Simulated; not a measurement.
# PtS: strain along the normal

PtS (P4_2/mmc, 18.318 Å³/atom and stress up to 0.01 GPa in the relaxed cell, c along z) under an equal strain ε in the (001) plane with the normal axis free, as in a coherent film. PBEsol in a plane-wave DFT program (PAW, default set), 420 eV, 10×10×6 Γ-centred mesh, Fermi-Dirac smearing 0.05 eV; ions are relaxed, or left where forces stay under 0.02 eV/Å, within the symmetry of each cell.

Here s stands for strain and y for normal strain.

| strain (%) | normal strain (%) |
|---|---|
| -3.00 | ? |
| -1.20 | 1.04 |
| -0.60 | 0.52 |
| 0.00 | 0.00 |
| 0.60 | -0.51 |
| 1.20 | -1.00 |

The 5 complete rows are fitted with a straight line, y against s. Means: s 0, y 0.010. About the means, the sum of products is -3.0660 and the sum of squares of s is 3.6000; the slope is their ratio. Least squares gives y = 0.010 - 0.8517·s. Residuals (row less fit): 0.008, -0.001, -0.010, -0.009, 0.012; standard error 0.011 (degrees of freedom: 3). The slope, -0.852 ± 0.006, is the elastic response of the normal axis, −2C13/C33.

Question: Predict the withheld y at s = -3.00 from the fit, and compare with the calculation.

Answer: y = 0.010 - 0.8517 × (-3.0) = 2.565%. The calculation gives 2.67%, 0.105% above the prediction (2.9 % of the range of y in the table). The row lies outside the fitted rows, so this is an extrapolation. From the scatter of the fitted rows alone, a prediction at this place has a standard error of 0.022%, so the miss is 4.8 times that.

A polynomial of degree 2 through the 10 other runs of the series gives 2.67 there, so most of the miss is curvature that the fit leaves out. The start is a measured cell from the literature; how it stands against other phases or cation orders wasn't checked. Spin-orbit coupling is left out, which can shift these values for the heavy elements here. Rows are the converged runs of the series near zero and its far end; series whose fitted rows scatter by over a few per cent of the range, as at a crossing or softening among them, aren't shown in this form, nor equations of state whose B0' disagrees with the runs' pressures. Most that stay on the fit to the last digits aren't either.
